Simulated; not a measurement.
Response to strain in TlBr

The parent structure is TlBr in the CsCl type structure (space group Pm-3m, No. 221; a = 4.0532 Å). Axes: x, y, z lie along the cube axes.

Strains are applied to the cell and any free atomic positions relax; under biaxial strain the out-of-plane vector relaxes too.

Computed with an electronic-structure code, PBE, PAW, cutoff 420 eV, spin-orbit coupling left out.

Notes on the quantities. in-plane stress: mean in-plane stress (compression positive).

```tsv
case	out-of-plane strain	in-plane stress	band gap
base	–	–	1.99 eV
biaxial strain −2.50 %, plane normal [111], relaxed out of plane	(withheld)	+0.5 GPa	1.93 eV
biaxial strain −2.08 %, plane normal [111], relaxed out of plane	+3.23 %	+0.4 GPa	1.94 eV
biaxial strain −1.67 %, plane normal [111], relaxed out of plane	+2.45 %	+0.4 GPa	1.96 eV
biaxial strain −0.83 %, plane normal [111], relaxed out of plane	+1.05 %	+0.2 GPa	(withheld)
biaxial strain −0.42 %, plane normal [111], relaxed out of plane	(withheld)	+0.1 GPa	1.99 eV
biaxial strain +0.42 %, plane normal [111], relaxed out of plane	-0.52 %	-0.1 GPa	2.00 eV
biaxial strain +0.83 %, plane normal [111], relaxed out of plane	-0.97 %	-0.2 GPa	2.01 eV
biaxial strain +1.25 %, plane normal [111], relaxed out of plane	(withheld)	-0.3 GPa	2.01 eV
biaxial strain +2.50 %, plane normal [111], relaxed out of plane	-2.45 %	-0.6 GPa	2.02 eV
```

Task: What belongs in the blanks?

Result: 
- biaxial strain −2.50 %, plane normal [111], relaxed out of plane, out-of-plane strain: +4.21 %
- biaxial strain −0.83 %, plane normal [111], relaxed out of plane, band gap: 1.98 eV
- biaxial strain −0.42 %, plane normal [111], relaxed out of plane, out-of-plane strain: +0.50 %
- biaxial strain +1.25 %, plane normal [111], relaxed out of plane, out-of-plane strain: -1.37 %

Spin-orbit coupling, missing from the scalar runs, can matter with Tl. Stability against distortions was not tested.
